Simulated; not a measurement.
## GaS, element substitutions

Start from GaS in the beta-GaS type structure (space group P6_3/mmc, No. 194; layered, stacked along the Cartesian z axis).

GaS is taken in the hexagonal space group P6₃/mmc (No. 194), Pearson symbol hP8. Conventional cell: a = b = 3.5344 Å, c = 15.0412 Å, α = β = 90.00°, γ = 120.00°. Ga on 4f sees 3 S at 2.315 Å (trigonal pyramidal). S on 4f has 3 Ga at 2.315 Å (trigonal pyramidal). (Neighbours: up to the widest gap in distance over summed covalent radii, below 1.35, at either atom; cation-cation and far metal-metal contacts left out.) Each Ga is also bonded to one other Ga at 2.42 Å, which makes it four-coordinate.

Each row replaces one element on all its sites; cell and atoms are relaxed.

Levels (PAW, earlier PAW set): PBEsol-D3(BJ) (420 eV, scalar-relativistic without spin-orbit coupling); HSE06 (420 eV, no SOC); PBEsol+SOC (420 eV, spin-orbit coupling included).

Band gaps by level, all at the geometries relaxed with PBEsol-D3(BJ):

```
case     PBEsol-D3(BJ)    HSE06  PBEsol+SOC
-------  -------------  -------  ----------
base           1.29 eV  2.09 eV     1.29 eV
Ga → Be        3.20 eV  4.30 eV     3.20 eV
Ga → Ge        0.60 eV  1.34 eV     0.60 eV
```

Single points use the geometry relaxed with PBEsol-D3(BJ). HSE06 gaps are upper bounds (no full band path). Differences between runs with and without spin-orbit coupling are approximate. Whether these cells are dynamically stable was not tested. As relaxed here, BeS and GeS are hypothetical phases, not in the database extracts checked. In both BeS and GeS the metal-metal pairs of GaS came apart on relaxing, so neither keeps the parent's bonding, though the space group stays the same. Their gaps belong to these changed structures.
